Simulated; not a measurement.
# (GaP)3/(MgS)7 wurtzite (10-10) superlattice on GaP (GaP and MgS held in this type, which need not be the stable form)

A (10-10) superlattice of 3 layers of GaP and 7 of MgS (both in the wurtzite type), in-plane lattice that of GaP; the cell holds Ga6P6Mg14S14 (GaP and MgS held in this type, which need not be the stable form). Offsets are the edge of MgS less that of GaP.

Levels used, each named beside its values: PBE (plane waves to 420 eV, PAW); HSE06 (plane waves to 420 eV, PAW). Geometries and values that name no level are of the first. Spin–orbit coupling is left out; PBE gaps are too small against experiment. Its k-point mesh 6×4×1, Fermi–Dirac width 0.01 eV. HSE06 ran on meshes of its own (5×3×3); its edges and gaps are taken over the mesh and over extra points off it, mostly where PBE has its edges.

* **period**: 35.45 Å
* **in-plane lattice vector**: 3.882 Å
* **strain of bulk MgS held on this lattice, in plane and along the normal**: -4.26 and -1.49 %, then +2.97 %
* **PBE gap of the superlattice over the mesh and listed points off it**: 1.70 eV
* **valence offset, MgS less GaP (PBE)**: -1.76 eV
* **valence offset, MgS less GaP (HSE06 edges on the PBE line-up)**: -2.07 eV

```
CELL_PARAMETERS angstrom
      3.88195     0.00000     0.00000
      0.00000     6.39576     0.00000
      0.00000     0.00000    35.45334
ATOMIC_POSITIONS crystal
  Ga 0.00000 0.99503 0.00330
  P  0.00000 0.36211 0.00152
  Ga 0.50000 0.47728 0.03379
  P  0.50000 0.85342 0.03215
  Ga 0.50000 0.98209 0.09557
  P  0.50000 0.35593 0.09726
  Ga 0.00000 0.48209 0.12861
  P  0.00000 0.85593 0.12692
  Ga 0.00000 0.97728 0.19038
  P  0.00000 0.35342 0.19203
  Ga 0.50000 0.49503 0.22088
  P  0.50000 0.86211 0.22266
  Mg 0.50000 0.99791 0.28942
  S  0.50000 0.38412 0.28610
  Mg 0.00000 0.50602 0.32232
  S  0.00000 0.88704 0.32605
  Mg 0.00000 0.00461 0.39171
  S  0.00000 0.38743 0.38850
  Mg 0.50000 0.50426 0.42474
  S  0.50000 0.88706 0.42749
  Mg 0.50000 0.00470 0.49335
  S  0.50000 0.38766 0.49090
  Mg 0.00000 0.50436 0.52697
  S  0.00000 0.88730 0.52922
  Mg 0.00000 0.00436 0.59520
  S  0.00000 0.38731 0.59302
  Mg 0.50000 0.50436 0.62897
  S  0.50000 0.88731 0.63116
  Mg 0.50000 0.00436 0.69721
  S  0.50000 0.38730 0.69496
  Mg 0.00000 0.50470 0.73083
  S  0.00000 0.88766 0.73327
  Mg 0.00000 0.00426 0.79944
  S  0.00000 0.38706 0.79669
  Mg 0.50000 0.50461 0.83247
  S  0.50000 0.88743 0.83568
  Mg 0.50000 0.00602 0.90186
  S  0.50000 0.38704 0.89812
  Mg 0.00000 0.49791 0.93476
  S  0.00000 0.88412 0.93808
```
